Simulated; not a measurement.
Consider the following.

```
CELL_PARAMETERS angstrom
      3.98530     0.00000     0.00000
      0.00000     3.98530     0.00000
      0.00000     0.00000     3.98530
ATOMIC_POSITIONS crystal
  K  0.50000 0.50000 0.50000
  Ta 0.00000 0.00000 0.00000
  O  0.00000 0.50000 0.00000
  O  0.50000 0.00000 0.00000
  O  0.00000 0.00000 0.50000
```

The numbers are results of PBEsol, rigid bands (plane waves, PAW, scalar-relativistic), not measurements. How the cell was made: cell and atoms relaxed with PBEsol.

Question: Predict the hole conductivity mass (n e² τ/σ) at 300 K, by direction if it differs.

Answer: 2.0 mₑ.

Question: Predict the electron conductivity mass (n e² τ/σ) at 300 K, by direction if it differs.

Answer: 0.43 mₑ.

Question: And the band gap?

Answer: 2.14 eV at this level; semilocal functionals usually fall short of the measured gap.

Rigid bands, one relaxation time for all states, no polarons. Spin-orbit coupling is left out; in KTaO₃ it mainly splits the Ta 5d states at the bottom of the conduction band, which changes the electron mass and lowers the gap.
